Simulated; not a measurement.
Input:

```
C
1.0
    0.00000     0.00000    -2.52144
   -1.27930     1.80920    -1.26072
    1.27930     1.80920    -1.26072
C
2
Direct
  0.50008   0.49992   0.49992
  0.74992   0.75008   0.75008
```

No spin polarisation.

Calculations: unnamed code, PBE, PAW, cutoff 420 eV, no SOC, earlier PAW set. Γ-centred 16×16×16 mesh, Fermi–Dirac width 0.05 eV.

### Question
What mean in-plane stress (compression positive) does the calculation give?

### Answer
-15.0 GPa.

### Question
What is the computed space group?

### Answer
Imma (No. 74).

A biaxial case was relaxed in a doubled cell and then solved in the primitive one. The cells carry an imposed strain or load. Whether these cells are dynamically stable was not tested. The cell was made from C in the diamond structure (space group Fd-3m, No. 227) by this change: biaxial strain +1.31 %, plane normal [110], relaxed out of plane.
